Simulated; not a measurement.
Base system: TiS2 in the CdI2 type structure (space group P-3m1, No. 164; a = 3.361 Å, c = 5.522 Å; layered, stacked along the Cartesian z axis).

Calculations: plane-wave PAW DFT at the PBE-D3(BJ) level (unnamed code 420 eV), no SOC.

Base values:

| Quantity | Value |
|---|---|
| Shortest interatomic distance | 2.409 Å |

Modification: the layers are restacked (two layers a cell, second turned by 180° and shifted by a/√3 one way, start P6_3mc; a/√3 is a third of the long diagonal of a hexagonal layer's cell, and shifts in brackets are in units of the in-plane vectors) and relaxed.

Starting cell:

```
CELL_PARAMETERS angstrom
     -1.68031    -2.91039     0.00000
     -1.68031     2.91039     0.00000
      0.00000     0.00000   -11.04488
ATOMIC_POSITIONS crystal
  S  0.66667 0.33333 0.00000
  Ti 0.00000 0.00000 0.87072
  S  0.33333 0.66667 0.74143
  S  0.66667 0.33333 0.50000
  Ti 0.33333 0.66667 0.37072
  S  0.00000 0.00000 0.24143
```

**Question.** How does this affect the energy relative to the base and shortest interatomic distance?

**Answer.** The energy rises by 0.01 eV/atom (to 0.01 eV only: unlike meshes or grids); the shortest interatomic distance drops by 0.002 Å to 2.407 Å.

Whether these cells are dynamically stable was not tested. The base started in P3m1 and relaxed to P-3m1 at this level. All final runs are without spin polarisation.
